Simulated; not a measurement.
System: MgO2H2 (P-3m1, No. 164). Method: r²SCAN (PAW).

Settings: plane-wave cutoff 560 eV, 12×12×8 k mesh (along the axes of the cell as run), Fermi–Dirac smearing 0.01 eV, scalar-relativistic PAW data made under PBE.

The cell is scaled about its equilibrium volume:

Shape and atoms are relaxed at each volume.

```json
[
 {"V (Å³/atom)": "7.691", "P (GPa)": "2.24", "direct gap at Γ (eV)": "5.448", "c (Å)": "4.562", "a (Å)": "3.120"},
 {"V (Å³/atom)": "7.851", "P (GPa)": "1.02", "direct gap at Γ (eV)": "5.318", "c (Å)": "4.619", "a (Å)": "3.133"},
 {"V (Å³/atom)": "8.011", "P (GPa)": "-0.01", "direct gap at Γ (eV)": "5.193", "c (Å)": "4.678", "a (Å)": "3.144"},
 {"V (Å³/atom)": "8.171", "P (GPa)": "-0.86", "direct gap at Γ (eV)": "5.071", "c (Å)": "4.741", "a (Å)": "3.155"},
 {"V (Å³/atom)": "8.332", "P (GPa)": "-1.51", "direct gap at Γ (eV)": "4.952", "c (Å)": "4.808", "a (Å)": "3.163"}
]
```

A straight line through the gaps at Γ against ln V gives a volume deformation potential dE_g(Γ)/d ln V of -6.2 eV: the gap at Γ widens under compression.
